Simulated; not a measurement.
Cell of tetragonal KNbO3 (0 0 1) on zinc-blende GaAs (0 0 1) (film strained to the substrate, started from cuts of the bulks; metallic at this level, with no gap by band count; slabs As5Ga6 and K3Nb3O9, which can lie off the formulas; started ferromagnetic, the moments vanishing), with its geometry taken from a PBE run:

```yaml
crystal:
  lattice:
    - [4.06212, 0.00012, 0.07399]
    - [0.00034, 4.06273, -0.02459]
    - [0.19328, -1.86376, 27.99034]
  atoms:
    - { symbol: As, position: [0.01556, 0.41644, 0.06712] }
    - { symbol: As, position: [0.97803, 0.52848, 0.27720] }
    - { symbol: As, position: [0.49622, 0.97832, 0.17448] }
    - { symbol: As, position: [0.93450, 0.63407, 0.48660] }
    - { symbol: As, position: [0.46294, 0.08031, 0.38010] }
    - { symbol: Ga, position: [0.00530, 0.94656, 0.12290] }
    - { symbol: Ga, position: [0.52275, 0.80609, 0.04178], spin: 0.5 }
    - { symbol: Ga, position: [0.97195, 0.05425, 0.32873] }
    - { symbol: Ga, position: [0.48699, 0.50438, 0.22603] }
    - { symbol: Ga, position: [0.21030, 0.15273, 0.52442], spin: 0.5 }
    - { symbol: Ga, position: [0.44013, 0.60644, 0.43198] }
    - { symbol: K, position: [0.63378, 0.69505, 0.59795], spin: 0.5 }
    - { symbol: Nb, position: [0.12639, 0.24203, 0.66717] }
    - { symbol: O, position: [0.09866, 0.71348, 0.67175] }
    - { symbol: O, position: [0.59269, 0.21729, 0.67166] }
    - { symbol: O, position: [0.10658, 0.18375, 0.59990], spin: 0.5 }
    - { symbol: K, position: [0.59763, 0.75601, 0.74248] }
    - { symbol: Nb, position: [0.09192, 0.27456, 0.81286] }
    - { symbol: O, position: [0.07019, 0.80526, 0.81836] }
    - { symbol: O, position: [0.56322, 0.29855, 0.81817] }
    - { symbol: O, position: [0.08215, 0.25900, 0.74594] }
    - { symbol: K, position: [0.56725, 0.82298, 0.88807] }
    - { symbol: Nb, position: [0.06471, 0.34535, 0.95929], spin: 0.5 }
    - { symbol: O, position: [0.03596, 0.89044, 0.96586], spin: 0.5 }
    - { symbol: O, position: [0.53200, 0.39687, 0.96479], spin: 0.5 }
    - { symbol: O, position: [0.05209, 0.34070, 0.89292] }
```

Calculation: PBE (plane waves to 420 eV, PAW). Spin–orbit coupling is left out. Its k-point mesh 6×6×1, Fermi–Dirac width 0.05 eV.

**Question.** Give the plane-averaged electrostatic potential energy of an electron along the normal (the smooth PAW potential), about its mean over the cell.

**Answer.** 
```
z (Å) | V (eV)
    0.000 | ############################## 4.50
    0.291 | ############################## 4.37
    0.437 | ############################ 3.64
    0.728 | ######################### 1.85
    0.874 | ######################## 0.88
    1.165 | #################### -1.28
    1.457 | ################### -1.64
    1.602 | #################### -0.97
    1.894 | ######################## 0.85
    2.040 | ######################### 1.50
    2.331 | ######################### 1.71
    2.622 | ######################### 1.79
    2.768 | ######################### 1.91
    3.059 | ######################### 1.72
    3.205 | ######################### 1.52
    3.496 | ######################## 1.33
    3.788 | ######################### 1.40
    3.933 | ######################### 1.37
    4.225 | ######################## 1.37
    4.370 | ######################### 1.80
    4.662 | ########################### 2.93
    4.953 | ############################ 3.28
    5.099 | ########################### 2.93
    5.390 | ######################### 1.80
    5.681 | ######################## 1.25
    5.827 | ######################## 1.35
    6.119 | ######################## 1.29
    6.264 | ######################## 1.24
    6.556 | ######################## 1.30
    6.847 | ######################## 1.29
    6.993 | ######################## 1.20
    7.284 | ######################### 1.93
    7.430 | ########################### 2.54
    7.721 | ############################ 3.34
    8.012 | ########################### 2.82
    8.158 | ########################## 2.25
    8.449 | ######################## 1.34
    8.595 | ######################## 1.32
    8.886 | ######################### 1.40
    9.178 | ######################## 1.29
    9.323 | ######################## 1.31
    9.615 | ######################### 1.43
    9.760 | ######################## 1.34
   10.052 | ######################### 1.60
   10.343 | ########################### 2.75
   10.489 | ############################ 3.23
   10.780 | ############################ 3.23
   10.926 | ########################### 2.76
   11.217 | ######################### 1.69
   11.509 | ######################### 1.45
   11.654 | ######################### 1.53
   11.946 | ######################### 1.42
   12.091 | ######################### 1.42
   12.383 | ######################### 1.65
   12.674 | ######################### 1.90
   12.820 | ######################### 1.86
   13.111 | ########################## 2.12
   13.257 | ########################## 2.45
   13.548 | ########################### 2.83
   13.840 | ######################### 1.53
   13.985 | ####################### 0.40
   14.277 | ##################### -0.65
   14.568 | ####################### 0.30
   14.714 | ####################### 0.77
   15.005 | ######################### 1.52
   15.151 | ########################## 2.02
   15.442 | ############################ 3.37
   15.733 | ############################# 4.16
   15.879 | ############################# 3.82
   16.170 | ######################## 1.34
   16.316 | ##################### -0.72
   16.607 | ################ -3.74
   16.899 | ############### -3.77
   17.044 | ################## -2.55
   17.336 | ######################## 1.11
   17.481 | ########################### 2.56
   17.773 | ########################## 2.31
   18.064 | #################### -1.16
   18.210 | ############## -4.36
   18.501 | ### -10.80
   18.647 |  -12.53
   18.938 | ### -11.07
   19.230 | ############## -4.45
   19.375 | ##################### -0.62
   19.667 | ############################ 3.42
   19.812 | ############################# 3.90
   20.104 | ########################### 2.87
   20.395 | ##################### -0.68
   20.541 | ################## -2.39
   20.832 | ############### -3.95
   20.978 | ################ -3.45
   21.269 | ##################### -0.39
   21.561 | ########################### 2.91
   21.706 | ############################ 3.15
   21.998 | ######################## 1.02
   22.143 | #################### -1.00
   22.435 | ######### -7.62
   22.726 |  -12.31
   22.872 |  -12.54
   23.163 | ######## -8.24
   23.454 | ##################### -0.82
   23.600 | ########################## 2.11
   23.891 | ############################# 3.87
   24.037 | ############################ 3.64
   24.328 | ######################### 1.39
   24.620 | ################## -2.28
   24.765 | ################ -3.49
   25.057 | ################ -3.57
   25.202 | ################## -2.36
   25.494 | ######################## 1.30
   25.785 | ############################ 3.17
   25.931 | ########################### 2.55
   26.222 | ##################### -0.76
   26.368 | ################ -3.54
   26.659 | #### -10.08
   26.951 |  -12.55
   27.096 | ## -11.37
   27.388 | ############# -5.09
   27.533 | #################### -1.19
   27.825 | ############################# 3.80
```
